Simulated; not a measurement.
A run: ZnCu2SnSe4 with a change (uniaxial strain ε_yy = +0.30 %); PBE/PAW, no spin-orbit coupling, earlier PAW set.

Input:

Input:
```yaml
crystal:
  lattice:
    - [-2.8818665999, 2.8905121997, 5.7630839413]
    - [2.8818665999, -2.8905121997, 5.7630839413]
    - [2.8818665999, 2.8905121997, -5.7630839413]
  atoms:
    - { symbol: Cu, position: [0, 0, 0] }
    - { symbol: Cu, position: [0.75, 0.25, 0.5] }
    - { symbol: Zn, position: [0.25, 0.75, 0.5] }
    - { symbol: Sn, position: [0.5, 0.5, 0] }
    - { symbol: Se, position: [0.6387708073, 0.6294593891, 0.528693304] }
    - { symbol: Se, position: [0.1007660851, 0.1100775033, 0.471306696] }
    - { symbol: Se, position: [0.3705406109, 0.8992339149, 0.0093114182] }
    - { symbol: Se, position: [0.8899224967, 0.3612291927, 0.9906885818] }
basis: { ecutwfc: 420, ecutrho_ratio: 4, xc_grid: 2, fft_grid_basis: typed }
kpoints: { mp_grid: { grid: [8, 8, 8] } }
hamiltonian:
  xc: pbe
  dispersion: none
  pseudopotentials: { paw: { folder: ./paw }, kind: paw }
scf: { occupations: { method: fermi_dirac, width: 0.05 }, convergence: { dr2_threshold: 0.0000000008 } }
relax: { f_tol: 0.005, max_steps: 50 }
output: { forces: true, stress: true }
checkpoint: { write: state.ck, write_every: 1000 }
```

Output (explanatory and most iteration lines left out):

```
Relaxation: its limit of steps is 50 (relax.max_steps)
Pseudopotential: Cu, paw, valence charge 19
Pseudopotential: Zn, paw, valence charge 12
Pseudopotential: Sn, paw, valence charge 14
Pseudopotential: Se, paw, valence charge 16
Crystal: 8 atoms, lattice volume = 192.028 Å³
Basis set: ecut = 420 eV, 3747 PW (Γ), exchange–correlation on 96×96×96 points (8 copies of the dense FFT grid, shifted against one another)
Bands: 77, of which v1, the nominal top of the filled ones, is band 64 counted from 1 (63 counted from 0)
Symmetry: 2 space group operations
Space group: C2 (ITA 5), of the structure as read, at distance tolerance 5.8e-5 Å
k-points: 150 of 512 (time reversal used)
Functional: x = pbe(κ = 0.804, μ = 0.2195149727645171), c = pbe(β = 0.06672455060314922)
SCF iter   1: F=—  HF=-44474.358148 eV  |F-HF|=—  |Δ(HF+E_count)|=         —  Δρ=5.30e-2  dr2=4.79e0  ethr=3.10e-3  ⟨swp⟩=6.0  Hψ=42473  notcnv=0  defer=53
SCF iter   2: F=—  HF=-44473.597768 eV  |F-HF|=—  |Δ(HF+E_count)|=   7.60e-1  Δρ=4.84e-2  dr2=2.44e0  ethr=3.10e-3  ⟨swp⟩=2.4  Hψ=18398  notcnv=0  defer=1048
SCF 1 converged in 20 iterations: F = -44473.181426 eV  dr2 = 4.05e-10
relax step   1: F+E_penalty+E_count = -44473.18142587 eV  Δ(F+E_penalty+E_count) = +0.000e0 eV  max|allowed force component| = 8.823e-3 eV/Å  Δτ_max = 0.0000 Å  (20 SCF iters, accepted)
Crystal: 8 atoms, lattice volume = 192.028 Å³
SCF iter   1: F=—  HF=-44473.181457 eV  |F-HF|=—  |Δ(HF+E_count)|=         —  Δρ=1.15e-4  dr2=1.75e-5  ethr=1.38e-8  ⟨swp⟩=2.0  Hψ=32237  notcnv=0  defer=1069
SCF iter   2: F=—  HF=-44473.181454 eV  |F-HF|=—  |Δ(HF+E_count)|=   2.50e-6  Δρ=7.27e-5  dr2=6.05e-6  ethr=1.36e-8  ⟨swp⟩=2.0  Hψ=19737  notcnv=0  defer=1069
SCF 2 converged in 10 iterations: F = -44473.181443 eV  dr2 = 3.18e-10
relax step   2: F+E_penalty+E_count = -44473.18144255 eV  Δ(F+E_penalty+E_count) = -1.667e-5 eV  max|allowed force component| = 1.690e-3 eV/Å  Δτ_max = 0.0014 Å  (10 SCF iters, accepted)
SCF converged after 10 iterations
Free energy (F): -44473.181443 eV
Internal energy: -44473.179431 eV  (E = F + TS)
E sigma→0 (E₀):  -44473.180437 eV
Entropy (-TS):   -0.002012 eV (-0.251 meV/atom)
Fermi energy:    7.941468 eV
--- Forces (eV/Å), atoms counted from 1 ---
  atom   1  Cu     0.00000000     0.00000000     0.00024430
  atom   2  Cu     0.00000000     0.00000000     0.00024106
  atom   3  Zn     0.00000000     0.00000000    -0.00027366
  atom   4  Sn     0.00000000     0.00000000     0.00038363
  atom   5  Se     0.00019754    -0.00019281    -0.00168990
  atom   6  Se    -0.00019754     0.00019281    -0.00168990
  atom   7  Se    -0.00069886     0.00004574     0.00139118
  atom   8  Se     0.00069886    -0.00004574     0.00139118
--- Stress (GPa, compression-positive) ---
       -0.145503       0.001285       0.000000
        0.001285      -0.234802       0.000000
        0.000000       0.000000      -0.139718
  P = ⅓ Tr σ = -0.1733 GPa (-1.733 kbar)
--- Relaxed structure (2 steps of the walk, 2 accepted, 0 SCFs on fresh bases) ---
  atoms:
    - { symbol: Cu, position: [-1.676350703809546e-5, -1.676350703809546e-5, 0.0] }
    - { symbol: Cu, position: [0.7500636806284787, 0.25006368062847883, 0.5] }
    - { symbol: Zn, position: [0.24994057140948595, 0.7499405714094859, 0.49999999999999994] }
    - { symbol: Sn, position: [0.5000132957046184, 0.5000132957046184, 0.0] }
    - { symbol: Se, position: [0.6385709592954145, 0.629460958689139, 0.5284408959918234] }
    - { symbol: Se, position: [0.10102006269731548, 0.11013006330359093, 0.47155910400817647] }
    - { symbol: Se, position: [0.37067445282366646, 0.8992288016652312, 0.00949506071717282] }
    - { symbol: Se, position: [0.8897337409480582, 0.3611793921064937, 0.990504939282827] }
```

Stability against distortions was not tested. The final runs are not spin-polarised. The cell was made from ZnCu₂SnSe₄ (space group I-4, No. 82) by this change: uniaxial strain ε_yy = +0.30 %.
